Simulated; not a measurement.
**What biaxial strain +1.14 %, plane normal [001], relaxed out of plane does to ZnS**

The reference is ZnS in the wurtzite structure (space group P6_3mc, No. 186; a = 3.845 Å, c = 6.306 Å). Axes: x lies along a and z along c of the hexagonal cell.

The change: tensile biaxial strain of 1.14 % in the plane normal to [001], as in epitaxy on a mismatched substrate; the out-of-plane cell vector and the atoms relax.

Level of theory: DFT with PBE, PAW potentials and a 420 eV plane-wave cutoff, no spin-orbit coupling, earlier PAW set. Settings: 10×10×5 k-points, 0.05 eV Fermi–Dirac smearing.

```tsv
quantity	base	changed	shift
space group	P6_3mc (No. 186)	P6_3mc (No. 186)	–
shortest interatomic distance	2.357 Å	2.365 Å	+0.0087 Å
pressure (mean of the normal stresses, compression positive)	0.00 GPa	-1.06 GPa	-1.06 GPa
band gap	2.07 eV	2.04 eV	-0.037 eV
gap character	direct at Γ	direct at Γ	–
width of the top valence band	2.03 eV	1.95 eV	-0.088 eV
electron mass (principal values)	0.16, 0.18, 0.18 mₑ (at Γ)	0.16, 0.17, 0.17 mₑ (at Γ)	–
valence-band top at Γ (three highest levels, from the VBM)	0.00, 0.00, -0.07 eV	0.00, 0.00, 0.00 eV	–
out-of-plane strain	–	-0.64 %	–
ratio −ε⊥/ε∥	–	0.56	–
mean in-plane stress (compression positive)	–	-1.6 GPa	–
```

Final structure (turned so that z lies along the plane normal):

```yaml
crystal:
  lattice:
    - [3.88898, 0.00000, 0.00000]
    - [1.94449, 3.36795, 0.00000]
    - [0.00000, 0.00000, 6.26547]
  atoms:
    - { symbol: Zn, position: [0.66667, 0.66667, 0.00137] }
    - { symbol: Zn, position: [0.33333, 0.33333, 0.50137] }
    - { symbol: S, position: [0.66667, 0.66667, 0.62383] }
    - { symbol: S, position: [0.33333, 0.33333, 0.12383] }
```

Effective masses come from finite differences of ±0.01 Å⁻¹. Gaps are Kohn–Sham eigenvalue differences; semilocal functionals usually give less than the measured gap. Whether these cells are dynamically stable was not tested.
